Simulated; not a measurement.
Step 3 of the relaxation of Hf vacancy + 1 H in polar orthorhombic HfO2, charge −2: positions (Å) and forces (eV/Å). Calculation: PBE, PAW (plane waves to 420 eV). 2×2×2 shifted k-points, spin-polarised from a moment of 1 μB. The relaxation began from the geometry relaxed at the charge before, with small random moves. Other starts of this defect can end lower.

```
96
Lattice="10.5877 0.0000 0.0000 0.0000 10.1382 0.0000 0.0000 0.0000 10.2024" Properties=species:S:1:pos:R:3:forces:R:3 pbc="T T T"
Hf     2.4402     1.3747     3.8324    0.1310    0.0554   -0.0725
Hf     2.7808     3.6700     1.2825    0.0394    0.0063   -0.0496
Hf     5.1010     3.7133     3.8507    0.0436   -0.0225   -0.0342
O      0.7223     0.3665     3.5106   -0.0022    0.0925    0.0932
O      1.3866     2.8841    -0.0593   -0.0328    0.0126    0.0309
O      1.4646     2.8284     2.6522   -0.0102   -0.0061   -0.0041
O      1.9959     0.2541     0.4763    0.0913   -0.0563   -0.0281
O      3.3670     4.7392     3.1650   -0.0245   -0.0320   -0.0467
O      3.9036     2.2928     0.0349    0.0497    0.0519   -0.0121
O      4.0541     2.3442     2.5693    0.0045    0.0161    0.0062
O      4.5723     4.7171     0.5714   -0.0340    0.0005    0.0204
Hf     0.1883     1.3499     6.3798   -0.0023    0.0289    0.0426
Hf     2.4276     1.3311     9.0150   -0.0637   -0.0960    0.1857
Hf     2.8226     3.6960     6.4176   -0.0500   -0.0006   -0.0173
Hf     5.1182     3.7046     8.9606   -0.0095   -0.0776   -0.0034
O      0.7058     0.3276     8.2150   -0.0621   -0.0110   -0.0320
O      1.2405     2.7499     5.1413    0.0027    0.0093    0.0106
O      1.4136     2.6994     7.6533   -0.0227   -0.0013    0.0013
O      1.9989     0.3651     5.7591   -0.0637    0.0299   -0.0941
O      3.3511     4.7134     8.2446    0.0147    0.0032    0.0118
O      3.8768     2.3380     5.1273    0.0214   -0.0004    0.0158
O      4.0920     2.3534     7.6744    0.0439    0.0157   -0.0037
O      4.5936     4.7141     5.6993    0.0172   -0.0030    0.0058
Hf     0.1614     6.4158     1.3470    0.0124    0.0831    0.0098
Hf     2.4549     6.4233     3.8681    0.0119    0.0197    0.0243
Hf     2.7981     8.8022     1.3023   -0.0548    0.1337   -0.0367
Hf     5.1128     8.7932     3.8549   -0.0610   -0.0170   -0.0039
O      0.6978     5.4353     3.1670    0.0054   -0.0119   -0.0254
O      1.1842     7.7593     0.0437   -0.0079   -0.0469    0.0128
O      1.4153     7.8286     2.6116   -0.0565    0.0439    0.0232
O      1.9605     5.4596     0.6528   -0.0039    0.0101    0.0058
O      3.3646     9.8087     3.1192    0.0087   -0.0221   -0.0055
O      3.8527     7.4166     0.0343    0.0162   -0.0427   -0.0231
O      4.0763     7.4005     2.6005    0.0014   -0.0244    0.0009
O      4.6195     9.7605     0.5992    0.0814    0.0080   -0.0187
Hf     0.1720     6.3742     6.4330    0.0404    0.0126    0.0135
Hf     2.4622     6.3879     8.9978   -0.0433    0.0603   -0.0089
Hf     2.8369     8.7752     6.4395    0.0306   -0.1020    0.0183
Hf     5.1252     8.7844     8.9680   -0.0659    0.0196    0.0425
O      0.7071     5.3937     8.2582    0.0000    0.0157   -0.0057
O      1.2138     7.7834     5.1736   -0.0366    0.0115   -0.0036
O      1.4476     7.7847     7.7161    0.0342   -0.0407   -0.0078
O      1.9559     5.4177     5.7148   -0.0027    0.0034    0.0032
O      3.3884     9.7917     8.2216    0.0188   -0.0137   -0.0371
O      3.8621     7.4107     5.1435    0.0076    0.0103    0.0141
O      4.0904     7.3991     7.6936    0.0177   -0.0014   -0.0054
O      4.5993     9.7886     5.6808    0.0132    0.0275    0.0098
Hf     5.4512     1.3546     1.2998   -0.0413   -0.0508   -0.0152
Hf     7.7843     1.3928     3.8165    0.0939    0.0235   -0.0872
Hf     8.1265     3.6772     1.3124    0.0469   -0.0846    0.0894
Hf    10.4023     3.6418     3.7809   -0.1371   -0.0049    0.0003
O      6.0121     0.3445     3.1349    0.0328    0.0130   -0.0047
O      6.4746     2.7025     0.0250   -0.0046    0.0427    0.0007
O      6.6511     2.7507     2.5667   -0.0243    0.0053   -0.0003
O      7.2410     0.3502     0.5932    0.0183    0.0392    0.0082
O      8.6690     4.7769     3.1181   -0.0297    0.0847    0.0410
O      9.0416     2.4768    -0.0740    0.0605   -0.0118    0.0008
O      9.2249     2.3954     2.6194   -0.0121   -0.0349   -0.0222
O      9.8783     4.7552     0.5887    0.0073   -0.0170   -0.0387
Hf     5.4850     1.3556     6.4041   -0.0318   -0.0555    0.0044
Hf     7.7822     1.3656     8.9568   -0.0121   -0.0089    0.0205
Hf     8.1521     3.7217     6.4073    0.0147   -0.0504   -0.0228
Hf    10.4248     3.6542     9.0250   -0.0308   -0.0357   -0.0444
O      6.0044     0.3336     8.2265    0.0031    0.0324   -0.0386
O      6.5322     2.7265     5.1192    0.0030    0.0298    0.0197
O      6.7377     2.7246     7.6746   -0.0008    0.0294    0.0069
O      7.2524     0.3505     5.7024   -0.0176    0.0197    0.0037
O      8.6651     4.7488     8.1923    0.0101   -0.0249   -0.0030
O      9.1922     2.3182     5.1360   -0.0252    0.0178    0.0461
O      9.3862     2.3209     7.6563   -0.0196    0.0428    0.0319
O      9.8863     4.7116     5.6614   -0.0150   -0.0045    0.0057
Hf     5.4523     6.3998     1.3127   -0.0191    0.0498    0.0192
Hf     7.7712     6.4245     3.8703    0.0345   -0.0574   -0.0526
Hf     8.0858     8.7922     1.3433    0.0347    0.0340   -0.0252
Hf    10.3993     8.7955     3.9091   -0.0797   -0.1996   -0.0523
O      6.0012     5.4178     3.1430   -0.0237   -0.0221    0.0137
O      6.4949     7.7838     0.0544    0.0149   -0.0133   -0.0132
O      6.7099     7.7949     2.6002   -0.0155    0.0028    0.0027
O      7.2200     5.4085     0.5855   -0.0115    0.0155   -0.0307
O      8.6404     9.7771     3.1728    0.0007    0.0105    0.0256
O      9.1329     7.4540     0.0510    0.0053   -0.0172    0.0119
O      9.3476     7.4177     2.5964    0.0443    0.0295    0.0301
O      9.8737     9.7460     0.5983    0.1614    0.1460    0.0053
Hf     5.4728     6.4063     6.4164   -0.0160    0.0330   -0.0031
Hf     7.7804     6.3991     8.9860   -0.0100    0.0469    0.0071
Hf     8.1065     8.7947     6.4410    0.0147    0.0043   -0.0047
Hf    10.4411     8.7753     8.9492   -0.0092    0.0812    0.0465
O      6.0059     5.4038     8.2408    0.0053   -0.0012   -0.0006
O      6.4966     7.7980     5.1502    0.0092   -0.0006    0.0241
O      6.7363     7.7723     7.7073    0.0164   -0.0057    0.0117
O      7.2324     5.4102     5.6867    0.0001   -0.0209    0.0124
O      8.6458     9.7786     8.2713   -0.0007   -0.0224   -0.0449
O      9.1409     7.4019     5.1664    0.0183    0.0262   -0.0283
O      9.3922     7.4102     7.7070   -0.0161   -0.0325   -0.0225
O      9.8851     9.7472     5.7745   -0.0108   -0.0151   -0.0120
H     -0.3799     0.4963     0.8350   -0.0848   -0.2200    0.0548
```

The cell's energy here lies 0.080 eV above the relaxed end, reached after 14 steps.
